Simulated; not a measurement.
**(Mg,Zn)O: Mg5Zn3O8**

A 16-atom cell of (Mg,Zn)O started in the rock salt structure, site fractions Mg 0.625, Zn 0.375, short-range order -0.07 in the first shell of the mixed sites (0 is random, a negative value favours unlike neighbours), space group R-3m at the end, an ordered arrangement that its symmetry holds.

The mixing enthalpy is taken against the end members in the rock salt type (which need not be the stable form of ZnO), relaxed in the same cell and mesh.

Method: PBE (plane waves to 420 eV, PAW). No spin–orbit coupling; PBE gaps are too small against experiment. Its k-point mesh 4×4×4, Fermi–Dirac width 0.01 eV.

| Property | Value |
|---|---|
| volume per atom | 9.82 Å³ |
| Mg–O bonds | 2.128 Å on average, from 2.118 to 2.142 (30) |
| O–Zn bonds | 2.165 Å on average, from 2.165 to 2.165 (18) |
| mixing enthalpy per site of the mixed sublattice | -8 meV |
| departure of the mean lattice parameter from Vegard's line | under 0.15 %, inside the noise of the relaxations |
| PBE gap over the mesh and listed points off it | 2.77 eV |

```
CELL_PARAMETERS angstrom
      0.00883     4.27837     4.27837
      4.28719     0.00000     4.28719
      4.28719     4.28719     0.00000
ATOMIC_POSITIONS crystal
  Zn 0.00000 0.00000 0.00000
  Zn 0.00000 0.00000 0.50000
  Mg 0.00000 0.50000 0.00000
  Zn 0.00000 0.50000 0.50000
  Mg 0.50000 0.00000 0.00000
  Mg 0.50000 0.00000 0.50000
  Mg 0.50000 0.50000 0.00000
  Mg 0.50000 0.50000 0.50000
  O  0.25550 0.25001 0.24448
  O  0.25550 0.25001 0.75001
  O  0.25805 0.74732 0.24732
  O  0.25550 0.74448 0.75001
  O  0.74450 0.25552 0.24999
  O  0.74195 0.25268 0.75268
  O  0.74450 0.74999 0.24999
  O  0.74450 0.74999 0.75552
```
